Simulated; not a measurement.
The parent structure is ZrS₂ in the CdI2 type structure (space group P-3m1, No. 164; a = 3.6348 Å, c = 5.7196 Å; layered, stacked along the Cartesian z axis). Axes: x lies along a and z along c of the hexagonal cell.

Level of theory: DFT with PBE-D3(BJ), PAW potentials and a 420 eV plane-wave cutoff, scalar-relativistic without spin-orbit coupling.

Before the change:

```
Property              Result
-------------------  -------
Band gap             0.66 eV
Smallest direct gap  1.41 eV
```

Now apply this change: uniaxial strain ε_zz = −1.50 %, all other strain components held at zero; the atoms relax in the strained cell.

Problem. Predict the new band gap, stress and smallest direct gap.

Solution. The band gap drops by 0.084 eV to 0.57 eV; the stress (xx, yy, zz, yz, xz, xy; compression positive) comes out as (0.16, 0.16, 0.78, 0.00, 0.00, 0.00) GPa; the smallest direct gap drops by 0.09 eV (1.41 eV → 1.32 eV).

Stability against distortions was not tested.
